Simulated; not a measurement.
Consider Sr in the fcc (Cu type) structure (space group Fm-3m, No. 225).

```
CELL_PARAMETERS angstrom
      0.00000     3.01446     3.01446
      3.01446     0.00000     3.01446
      3.01446     3.01446     0.00000
ATOMIC_POSITIONS crystal
  Sr 0.00000 0.00000 0.00000
```

Cartesian axes are those of the cell as printed.

Level of theory: plane-wave PAW DFT at the PBE level (unnamed code 420 eV), no SOC.

Before the change:

The pressure is 0.0 GPa. The shortest interatomic distance is 4.263 Å.

Perturbation: the cell is stretched by 2.00 % along z with no lateral relaxation; the atoms relax in the strained cell.

Question: What does the calculation give for the energy relative to the base, pressure and shortest interatomic distance after the change?

Answer: The energy increases by 0.9 meV/atom; the pressure (mean of the normal stresses, compression positive) goes from zero to -0.2 GPa; the shortest interatomic distance stays 4.263 Å.

Stability against distortions was not tested.
